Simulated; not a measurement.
wurtzite AlAs, (10-10) cell (AlAs held in this type, which need not be the stable form), on its own PBE lattice.

```yaml
crystal:
  lattice:
    - [4.04208, 0.00000, 0.00000]
    - [0.00000, 6.64291, 0.00000]
    - [0.00000, 0.00000, 6.99971]
  atoms:
    - { symbol: Al, position: [0.00000, 0.00072, 0.99999] }
    - { symbol: As, position: [0.00000, 0.37528, 0.00004] }
    - { symbol: Al, position: [0.50000, 0.50072, 0.16668] }
    - { symbol: As, position: [0.50000, 0.87528, 0.16663] }
    - { symbol: Al, position: [0.50000, 0.00072, 0.49999] }
    - { symbol: As, position: [0.50000, 0.37528, 0.50004] }
    - { symbol: Al, position: [0.00000, 0.50072, 0.66668] }
    - { symbol: As, position: [0.00000, 0.87528, 0.66663] }
```

Values marked by level come from HSE06 (plane waves to 420 eV, PAW); HSE06 with spin-orbit coupling (plane waves to 420 eV, PAW). Geometries and values that name no level are of the first. Values not marked SOC have no spin–orbit coupling. Its k-point mesh 5×3×3, Fermi–Dirac width 0.01 eV. HSE06 ran on meshes of its own (5×3×3, 4×3×3); its edges and gaps are taken over the mesh and over extra points off it, mostly where PBE has its edges.

All levels ran on one geometry.

```tsv
level	mesh	gap (eV)	valence edge over the mean potential (eV)	conduction edge (eV)
HSE06	5×3×3	2.37	0.72	3.09
HSE06+SOC	4×3×3	2.27	0.83	3.09
```
